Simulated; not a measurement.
A bare Ti wire along [0001], 31 atoms a period, relaxed period 4.576 Å, atoms relaxed at each strain.

| strain | energy (meV a period) | axial force (nN) |
|---|---|---|
| -0.015 | +38.3 | -1.83 |
| +0.015 | +41.4 | +1.88 |

Computed with PBE (plane waves to 420 eV, PAW). Mesh 1×1×14. No spin polarisation, so a magnetic state wasn't tested. It repeats along c; a and b span vacuum. An idealised model, cut from the bulk lattice. Symmetry and one short period hold its shape; lower forms weren't sought. Buckling under compression is shut out by symmetry and the short period. Energies are free energies at a Fermi–Dirac width of 0.05 eV, from the unstrained cell.

Largest distance between nuclei across the axis 11.0 Å.

Work out the axial stiffness dF/dε in two ways, and what it means for a modulus.

From the forces: (+1.88 − (-1.83))/0.030 = 124 nN. From the energies: (E₊ + E₋)/(ε² c) = 0.0797 eV/(0.015² × 4.576 Å) = 77.4 eV/Å = 124 nN. The two agree to within 1 %. A modulus needs an area, which is a convention at this size: a disc as wide as the nuclei (11.0 Å) gives 130 GPa, one 2.5 Å wider 87 GPa.
